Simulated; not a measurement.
Worked example: self-consistent single point of a (001) slab of LiCl (cut from a parent of space group no. 225; 8 atoms in the cell) in the unnamed code.

Method of the run: PBEsol, default PAW files made with PBE (plane waves; the unnamed code).

```yaml
crystal:
  lattice:
    - [3.64543, 0.00000, 0.00000]
    - [-3.64543, 3.64543, 0.00000]
    - [0.00000, 0.00000, 21.73310]
  atoms:
    - { symbol: Cl, position: [0.00000, 0.50000, 0.44070] }
    - { symbol: Cl, position: [0.00000, 0.00000, 0.32209] }
    - { symbol: Cl, position: [0.00000, 0.50000, 0.67791] }
    - { symbol: Cl, position: [0.00000, 0.00000, 0.55930] }
    - { symbol: Li, position: [0.00000, 0.00000, 0.44070] }
    - { symbol: Li, position: [0.00000, 0.50000, 0.32209] }
    - { symbol: Li, position: [0.00000, 0.00000, 0.67791] }
    - { symbol: Li, position: [0.00000, 0.50000, 0.55930] }
```

Reference input (self-consistent single point, DFT, PBEsol, plane waves, default PAW files made with PBE): basis.ecutwfc = 30.9 Ry; kpoints.mp_grid.grid = 9 9 1; hamiltonian.xc = pbesol; hamiltonian.pseudopotentials = {kind: paw} (the program's default PAW files); scf.occupations.method = fermi_dirac; scf.occupations.width = 0.0037 Ry. This run's input differs from it in these lines:

Unnamed-code input:
```diff
@@ -16,3 +16,3 @@
 basis:
-  ecutwfc: 30.9 Ry
+  ecutwfc: 18.4 Ry
 kpoints:
```

Output, abridged:

```
SCF iter   1: F=—  HF=-5069.149713 eV  |F-HF|=—  |Δ(HF+E_count)|=         —  Δρ=3.27e-3  dr2=3.44e-2  ethr=1.77e-3  ⟨swp⟩=10.3  Hψ=2563  notcnv=0  defer=2
all-band conjugate gradients solve this SCF's bands
preconditioner: auto → Resta (q_TF=auto, 1.962 Å⁻¹)
SCF iter   2: F=—  HF=-5069.138165 eV  |F-HF|=—  |Δ(HF+E_count)|=   1.15e-2  Δρ=1.30e-3  dr2=2.82e-3  ethr=8.61e-5  ⟨swp⟩=2.1  Hψ=798  notcnv=0  defer=42
SCF iter   3: F=—  HF=-5069.138221 eV  |F-HF|=—  |Δ(HF+E_count)|=   5.60e-5  Δρ=3.64e-4  dr2=1.49e-4  ethr=7.06e-6  ⟨swp⟩=2.0  Hψ=727  notcnv=0  defer=42
SCF iter   4: F=—  HF=-5069.138343 eV  |F-HF|=—  |Δ(HF+E_count)|=   1.22e-4  Δρ=5.10e-5  dr2=6.82e-6  ethr=3.73e-7  ⟨swp⟩=2.4  Hψ=690  notcnv=0  defer=42
SCF iter   5: F=—  HF=-5069.138846 eV  |F-HF|=—  |Δ(HF+E_count)|=   5.03e-4  Δρ=1.29e-5  dr2=4.81e-7  ethr=1.71e-8  ⟨swp⟩=2.0  Hψ=703  notcnv=0  defer=42
SCF iter   6: F=-5069.138846 eV  HF=-5069.138846 eV  |F-HF|=3.73e-8  |Δ(HF+E_count)|=   3.43e-8  Δρ=4.28e-6  dr2=4.44e-8  ethr=2.50e-10  ⟨swp⟩=13.6  Hψ=2232  notcnv=0
SCF 1 converged in 6 iterations: F = -5069.138846 eV  dr2 = 4.44e-8
Free energy (F): -5069.138846 eV
Internal energy: -5069.138846 eV  (E = F + TS)
E sigma→0 (E₀):  -5069.138846 eV
Fermi energy:    0.090884 eV
--- Forces (eV/Å), atoms counted from 1 ---
  atom   1  Cl     0.00000000     0.00000000    -0.01530529
  atom   2  Cl     0.00000000    -0.00000000    -0.16644696
  atom   3  Cl     0.00000000    -0.00000000     0.16644696
  atom   4  Cl    -0.00000000     0.00000000     0.01530529
  atom   5  Li     0.00000000     0.00000000    -0.02628464
  atom   6  Li     0.00000000     0.00000000     0.34634513
  atom   7  Li    -0.00000000     0.00000000    -0.34634513
  atom   8  Li    -0.00000000     0.00000000     0.02628464
--- Stress (GPa, compression-positive) ---
       -1.428307       0.000000      -0.000000
        0.000000      -1.428307       0.000000
       -0.000000       0.000000      -0.708047
  P = ⅓ Tr σ = -1.1882 GPa (-11.882 kbar)
  The stress holds the Pulay correction. Without it, at fixed plane waves, as pw.x and ABINIT print it: P = -2.4884 GPa
```

The run converged in 6 iterations. Against the reference run the free energy goes up by 46.8 meV/atom, the largest force moves little (0.345 to 0.346 eV/Å) and the gap on the mesh moves little (5.450 to 5.447 eV).

The starting cell has typed, rounded lattice constants, without a prior relaxation at this level. The slab is cut from that crystal, and its faces are unrelaxed. Its lattice was rescaled by up to half a per cent. Spin polarisation is off, which suits this closed-shell insulator with non-polar faces; a gap of a slab can lie between surface states. The cutoff lies below the one recommended for these files.
